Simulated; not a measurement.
A structure of (MgO)1/(ScN)13 rock salt (001) superlattice on ScN off equilibrium:

```yaml
crystal:
  lattice:
    - [3.19008, 0.00000, 0.00000]
    - [0.00000, 3.19008, 0.00000]
    - [0.00000, 0.00000, 31.35031]
  atoms:
    - { symbol: Mg, position: [0.00000, 0.00000, 0.00000] }
    - { symbol: O, position: [0.50000, 0.50000, 0.00000] }
    - { symbol: Sc, position: [0.50000, 0.50000, 0.06830] }
    - { symbol: N, position: [0.00000, 0.00000, 0.06830] }
    - { symbol: Sc, position: [0.00000, 0.00000, 0.14025] }
    - { symbol: N, position: [0.50000, 0.50000, 0.14025] }
    - { symbol: Sc, position: [0.50000, 0.50000, 0.21220] }
    - { symbol: N, position: [0.00000, 0.00000, 0.21220] }
    - { symbol: Sc, position: [0.00000, 0.00000, 0.28415] }
    - { symbol: N, position: [0.50000, 0.50000, 0.28415] }
    - { symbol: Sc, position: [0.50000, 0.50000, 0.35610] }
    - { symbol: N, position: [0.00000, 0.00000, 0.35610] }
    - { symbol: Sc, position: [0.00000, 0.00000, 0.42805] }
    - { symbol: N, position: [0.50000, 0.50000, 0.42805] }
    - { symbol: Sc, position: [0.50000, 0.50000, 0.50000] }
    - { symbol: N, position: [0.00000, 0.00000, 0.50000] }
    - { symbol: Sc, position: [0.00000, 0.00000, 0.57195] }
    - { symbol: N, position: [0.50000, 0.50000, 0.57195] }
    - { symbol: Sc, position: [0.50000, 0.50000, 0.64390] }
    - { symbol: N, position: [0.00000, 0.00000, 0.64390] }
    - { symbol: Sc, position: [0.00000, 0.00000, 0.71585] }
    - { symbol: N, position: [0.50000, 0.50000, 0.71585] }
    - { symbol: Sc, position: [0.50000, 0.50000, 0.78780] }
    - { symbol: N, position: [0.00000, 0.00000, 0.78780] }
    - { symbol: Sc, position: [0.00000, 0.00000, 0.85975] }
    - { symbol: N, position: [0.50000, 0.50000, 0.85975] }
    - { symbol: Sc, position: [0.50000, 0.50000, 0.93170] }
    - { symbol: N, position: [0.00000, 0.00000, 0.93170] }
```

These are PBE (plane waves to 420 eV, PAW) values and carry that method's errors. No spin–orbit coupling. Its k-point mesh 10×10×1, Fermi–Dirac width 0.01 eV.

What forces act on the atoms (eV/Å, in the order given), and what is the pressure?


| atom | Fx | Fy | Fz |
|---|---|---|---|
| Mg1 | 0.000 | 0.000 | 0.000 |
| O2 | 0.000 | 0.000 | 0.000 |
| Sc3 | 0.000 | 0.000 | 0.417 |
| N4 | 0.000 | 0.000 | 0.134 |
| Sc5 | 0.000 | 0.000 | -0.043 |
| N6 | 0.000 | 0.000 | -0.029 |
| Sc7 | 0.000 | 0.000 | 0.004 |
| N8 | 0.000 | 0.000 | -0.006 |
| Sc9 | 0.000 | 0.000 | 0.003 |
| N10 | 0.000 | 0.000 | -0.002 |
| Sc11 | 0.000 | 0.000 | 0.001 |
| N12 | 0.000 | 0.000 | -0.001 |
| Sc13 | 0.000 | 0.000 | 0.001 |
| N14 | 0.000 | 0.000 | -0.001 |
| Sc15 | 0.000 | 0.000 | 0.000 |
| N16 | 0.000 | 0.000 | 0.000 |
| Sc17 | 0.000 | 0.000 | -0.001 |
| N18 | 0.000 | 0.000 | 0.001 |
| Sc19 | 0.000 | 0.000 | -0.001 |
| N20 | 0.000 | 0.000 | 0.001 |
| Sc21 | 0.000 | 0.000 | -0.003 |
| N22 | 0.000 | 0.000 | 0.002 |
| Sc23 | 0.000 | 0.000 | -0.004 |
| N24 | 0.000 | 0.000 | 0.006 |
| Sc25 | 0.000 | 0.000 | 0.043 |
| N26 | 0.000 | 0.000 | 0.029 |
| Sc27 | 0.000 | 0.000 | -0.417 |
| N28 | 0.000 | 0.000 | -0.134 |

Pressure: -0.11 GPa.
